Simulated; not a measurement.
A structure of rock-salt VN (1 1 1) on corundum (0 0 1) (film strained to the substrate, faces as cut) off equilibrium:

```xyz
54
Lattice="4.8088 0.0000 -0.0033 -2.4044 4.1645 -0.0027 -1.2192 -0.0265 26.7257" Properties=species:S:1:pos:R:3 pbc="T T T"
Al    -0.0239    -0.0019     3.8602
Al     2.3805     1.3846     2.4573
Al    -0.0239     2.7741     3.5910
Al     2.3802     1.3883     5.7490
O      3.2630    -0.0666     2.6877
O      0.6827     1.3464     2.6878
O      1.4746     2.7698     4.8332
O     -0.7685     4.0762     4.8331
O     -0.7788     1.4804     4.8357
O     -1.6129     2.8754     2.6876
Al     2.3808     1.3910     8.4371
Al    -0.0243     2.7769     6.2287
Al    -0.0237     0.0023     7.9183
Al    -0.0227     2.7809    10.1083
O      0.9058     1.3880     7.0277
O     -1.6924     2.6672     7.0281
O      1.4494    -0.0081     9.2078
O     -0.7492     1.2847     9.2080
O      1.6348     2.8988     9.2046
O      3.1189     0.1134     7.0276
Al    -0.0209     2.7836    12.7384
Al    -0.0224     0.0051    10.6179
Al     2.3833     1.3952    12.4520
Al    -0.0200     0.0088    14.0953
O     -1.5087     2.7667    11.4000
O      0.7080     4.0776    11.3972
O     -0.8902     1.4305    13.5778
O      1.5873     2.7083    13.5746
O      1.6462     0.0503    13.5776
O      0.7350     1.5023    11.3998
N     -0.0191     2.7823    16.4266
N     -0.0219     0.0109    16.1352
N      2.3831     1.3974    16.4735
N      1.5855     0.0129    18.7597
N     -0.8217     1.4035    18.7638
N      1.5816     2.7876    18.7569
N      0.7861     1.3979    21.3239
N     -1.6183     2.7898    21.3378
N      3.1940     0.0139    21.3352
N     -0.0143     2.7913    23.9726
N     -0.0148     0.0174    23.9720
N      2.3891     1.4044    23.9705
V      0.7134     1.3564    17.3105
V     -1.6612     2.8586    17.2947
V      3.2448     0.0112    17.2995
V     -0.0157     2.7926    20.0213
V     -0.0137    -0.0019    20.0133
V      2.3964     1.3993    20.0196
V      1.5904     0.0168    22.5974
V     -0.8121     1.4055    22.5979
V      1.5824     2.7858    22.5946
V      0.7873     1.4045    25.0568
V     -1.6203     2.7952    25.0289
V      3.1901     0.0177    25.0277
```

All values below come from PBE (plane waves to 420 eV, PAW). Scalar-relativistic, without spin–orbit coupling; the runs are not spin-polarised. Its k-point mesh 6×6×1, Fermi–Dirac width 0.05 eV.

Q: What forces act on the atoms (eV/Å, in the order given), and what is the pressure?

A: 
| atom | Fx | Fy | Fz |
|---|---|---|---|
| Al1 | -0.003 | -0.004 | 0.000 |
| Al2 | 0.020 | 0.003 | 0.794 |
| Al3 | 0.001 | 0.004 | -0.021 |
| Al4 | 0.000 | -0.001 | -0.193 |
| O5 | -0.100 | 0.145 | -0.394 |
| O6 | 0.162 | 0.016 | -0.394 |
| O7 | -0.053 | 0.052 | 0.100 |
| O8 | -0.019 | -0.072 | 0.103 |
| O9 | 0.077 | 0.020 | 0.099 |
| O10 | -0.074 | -0.164 | -0.393 |
| Al11 | 0.000 | -0.001 | -0.512 |
| Al12 | 0.000 | 0.000 | -0.269 |
| Al13 | 0.001 | 0.000 | -0.434 |
| Al14 | 0.000 | -0.001 | -0.493 |
| O15 | 0.006 | -0.050 | 0.262 |
| O16 | -0.044 | 0.022 | 0.263 |
| O17 | -0.004 | -0.050 | 0.362 |
| O18 | 0.047 | 0.021 | 0.362 |
| O19 | -0.040 | 0.030 | 0.362 |
| O20 | 0.042 | 0.029 | 0.261 |
| Al21 | 0.001 | 0.003 | -0.237 |
| Al22 | 0.000 | -0.001 | -0.590 |
| Al23 | -0.003 | 0.000 | -0.045 |
| Al24 | 0.002 | -0.003 | 0.235 |
| O25 | 0.028 | -0.077 | 0.285 |
| O26 | -0.079 | 0.017 | 0.285 |
| O27 | 0.073 | -0.091 | 0.045 |
| O28 | 0.040 | 0.108 | 0.047 |
| O29 | -0.115 | -0.016 | 0.043 |
| O30 | 0.053 | 0.062 | 0.286 |
| N31 | -0.058 | 0.040 | -0.073 |
| N32 | 0.062 | -0.068 | 0.185 |
| N33 | 0.009 | 0.040 | -0.273 |
| N34 | -0.019 | -0.060 | 0.073 |
| N35 | 0.025 | -0.058 | 0.021 |
| N36 | 0.062 | 0.003 | 0.035 |
| N37 | 0.004 | 0.004 | 0.458 |
| N38 | 0.000 | 0.011 | 0.406 |
| N39 | -0.004 | -0.014 | 0.403 |
| N40 | 0.033 | -0.069 | -0.740 |
| N41 | 0.053 | 0.066 | -0.737 |
| N42 | -0.105 | 0.003 | -0.751 |
| V43 | 0.445 | 0.493 | 0.890 |
| V44 | 0.176 | -0.623 | 0.786 |
| V45 | -0.707 | 0.203 | 0.901 |
| V46 | -0.029 | 0.073 | -0.421 |
| V47 | 0.000 | -0.043 | -0.215 |
| V48 | 0.037 | 0.004 | -0.501 |
| V49 | -0.036 | 0.026 | -0.075 |
| V50 | 0.021 | -0.037 | -0.074 |
| V51 | 0.014 | 0.006 | -0.077 |
| V52 | -0.005 | 0.010 | -0.564 |
| V53 | 0.010 | -0.003 | 0.042 |
| V54 | -0.010 | -0.007 | 0.080 |

Pressure: 3.99 GPa.
